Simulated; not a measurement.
**C (Imma): band-edge transport data**

Input:

```
C
1.0
    0.02823     1.80438     1.76992
    1.80438     0.02823     1.76992
    1.83261     1.83261     0.00000
C
2
Direct
  0.00032   0.00032   0.99968
  0.24968   0.24968   0.25032
```

Method: PBE, rigid bands (plane waves, PAW, scalar-relativistic). Condition of this run: uniaxial stress along [110] of -33 GPa (compression positive) (the target of the relaxation). How the cell was made: cell and atoms relaxed with PBEsol, then loaded as said.

The band gap is 3.53 eV and the electron conductivity mass (300 K, dilute) is 0.30 (x), 0.30 (y), 2.2 (z) mₑ. The hole conductivity mass (300 K, dilute) is 0.35 (x), 0.35 (y), 0.66 (z) mₑ, the effective density of states N_c (300 K) is 2.3e19 cm⁻³ and the effective density of states N_v (300 K) comes out as 6.4e18 cm⁻³. The density-of-states mass, electrons comes out as 0.95 mₑ and the density-of-states mass, holes is 0.40 mₑ. The Seebeck coefficient, n-type 1e19 cm⁻³, 300 K is -290 μV/K and the best n-type power factor at 300 K for τ = 10 fs (best axis; densities from 1e16 to 1e21 cm⁻³ tried, whether or not they can be reached) comes out as 14.0 μW/(cm·K²) at 1e20 cm⁻³. The Seebeck coefficient, p-type 1e19 cm⁻³, 300 K is 200 μV/K.

Rigid bands; masses and Seebeck coefficients take one relaxation time τ for all states and one kind of carrier; polarons and phonon drag are left out. Spin-orbit coupling is left out. Geometry: cell and atoms relaxed with PBEsol.
